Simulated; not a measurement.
Starting structure for S on a O site (surface) in a 2x2 cell of the 1x1 (10-10) surface of wurtzite ZnO (cut with top plane O + Zn).

Host crystal: wurtzite ZnO, with a band gap (PBE, scalar-relativistic without spin-orbit coupling).

```yaml
crystal:
  lattice:
    - [6.55898, 0.00000, 0.00000]
    - [0.00000, 10.58758, 0.00000]
    - [0.00000, 0.00000, 28.50000]
  atoms:
    - { symbol: O, position: [0.25000, 0.18872, 0.33452] }
    - { symbol: O, position: [0.25000, 0.68872, 0.33452] }
    - { symbol: O, position: [0.75000, 0.18872, 0.33452] }
    - { symbol: O, position: [0.75000, 0.68872, 0.33452] }
    - { symbol: Zn, position: [0.25000, 0.51563, 0.34633] }
    - { symbol: Zn, position: [0.25000, 0.01563, 0.34633] }
    - { symbol: Zn, position: [0.75000, 0.51563, 0.34633] }
    - { symbol: Zn, position: [0.75000, 0.01563, 0.34633] }
    - { symbol: O, position: [0.00000, 0.43608, 0.36753] }
    - { symbol: O, position: [0.00000, 0.93608, 0.36753] }
    - { symbol: O, position: [0.50000, 0.43608, 0.36753] }
    - { symbol: O, position: [0.50000, 0.93608, 0.36753] }
    - { symbol: Zn, position: [0.00000, 0.24739, 0.36289] }
    - { symbol: Zn, position: [0.00000, 0.74739, 0.36289] }
    - { symbol: Zn, position: [0.50000, 0.24739, 0.36289] }
    - { symbol: Zn, position: [0.50000, 0.74739, 0.36289] }
    - { symbol: O, position: [0.00000, 0.18588, 0.43285] }
    - { symbol: O, position: [0.00000, 0.68588, 0.43285] }
    - { symbol: O, position: [0.50000, 0.18588, 0.43285] }
    - { symbol: O, position: [0.50000, 0.68588, 0.43285] }
    - { symbol: Zn, position: [0.00000, 0.49800, 0.43628] }
    - { symbol: Zn, position: [0.00000, 0.99800, 0.43628] }
    - { symbol: Zn, position: [0.50000, 0.49800, 0.43628] }
    - { symbol: Zn, position: [0.50000, 0.99800, 0.43628] }
    - { symbol: O, position: [0.25000, 0.43507, 0.46746] }
    - { symbol: O, position: [0.25000, 0.93507, 0.46746] }
    - { symbol: O, position: [0.75000, 0.43507, 0.46746] }
    - { symbol: O, position: [0.75000, 0.93507, 0.46746] }
    - { symbol: Zn, position: [0.25000, 0.24524, 0.46515] }
    - { symbol: Zn, position: [0.25000, 0.74524, 0.46515] }
    - { symbol: Zn, position: [0.75000, 0.24524, 0.46515] }
    - { symbol: Zn, position: [0.75000, 0.74524, 0.46515] }
    - { symbol: O, position: [0.25000, 0.18507, 0.53254] }
    - { symbol: O, position: [0.25000, 0.68507, 0.53254] }
    - { symbol: O, position: [0.75000, 0.18507, 0.53254] }
    - { symbol: O, position: [0.75000, 0.68507, 0.53254] }
    - { symbol: Zn, position: [0.25000, 0.49524, 0.53485] }
    - { symbol: Zn, position: [0.25000, 0.99524, 0.53485] }
    - { symbol: Zn, position: [0.75000, 0.49524, 0.53485] }
    - { symbol: Zn, position: [0.75000, 0.99524, 0.53485] }
    - { symbol: O, position: [0.00000, 0.43588, 0.56715] }
    - { symbol: O, position: [0.00000, 0.93588, 0.56715] }
    - { symbol: O, position: [0.50000, 0.43588, 0.56715] }
    - { symbol: O, position: [0.50000, 0.93588, 0.56715] }
    - { symbol: Zn, position: [0.00000, 0.24800, 0.56372] }
    - { symbol: Zn, position: [0.00000, 0.74800, 0.56372] }
    - { symbol: Zn, position: [0.50000, 0.24800, 0.56372] }
    - { symbol: Zn, position: [0.50000, 0.74800, 0.56372] }
    - { symbol: O, position: [0.00000, 0.18608, 0.63247] }
    - { symbol: O, position: [0.00000, 0.68608, 0.63247] }
    - { symbol: O, position: [0.50000, 0.18608, 0.63247] }
    - { symbol: O, position: [0.50000, 0.68608, 0.63247] }
    - { symbol: Zn, position: [0.00000, 0.49739, 0.63711] }
    - { symbol: Zn, position: [0.00000, 0.99739, 0.63711] }
    - { symbol: Zn, position: [0.50000, 0.49739, 0.63711] }
    - { symbol: Zn, position: [0.50000, 0.99739, 0.63711] }
    - { symbol: S, position: [0.25000, 0.43872, 0.66548] }
    - { symbol: O, position: [0.25000, 0.93872, 0.66548] }
    - { symbol: O, position: [0.75000, 0.43872, 0.66548] }
    - { symbol: O, position: [0.75000, 0.93872, 0.66548] }
    - { symbol: Zn, position: [0.25000, 0.26563, 0.65367] }
    - { symbol: Zn, position: [0.25000, 0.76563, 0.65367] }
    - { symbol: Zn, position: [0.75000, 0.26563, 0.65367] }
    - { symbol: Zn, position: [0.75000, 0.76563, 0.65367] }
```

Computed with PBE (plane waves to 420 eV, PAW).

Model: 64-atom slab, 9.4 Å thick at the start (thin: gaps and levels are the slab's own), 3x2x1 mesh, Fermi-Dirac 0.01 eV, dipole correction, 12 atoms held, the rest relaxed; held to the start's symmetry, so lower structures may exist; no spin, no spin-orbit, no U. Held atoms (counted from 1): 1, 2, 3, 4, 5, 6, 7, 8, 13, 14, 15, 16.

Task: Which atoms move most when this structure relaxes, how far, and what energy is gained?

Result: the energy falls by 2.89 eV. Moves over a fifth of the largest (Å, atoms counted from 1):

```
atom    Δx     Δy    Δz
----  ----  -----  ----
S57   0.00   0.08  0.73
Zn61  0.00  -0.10  0.15
```

Path of the relaxation:

| step | E − E_final (eV) |
|---|---|
| 1 | 2.890 |
| 2 | 0.841 |
| 3 | 0.242 |
| 4 | 0.053 |
| 5 | 0.017 |
| 6 | 0.002 |
| 7 | 0.000 |
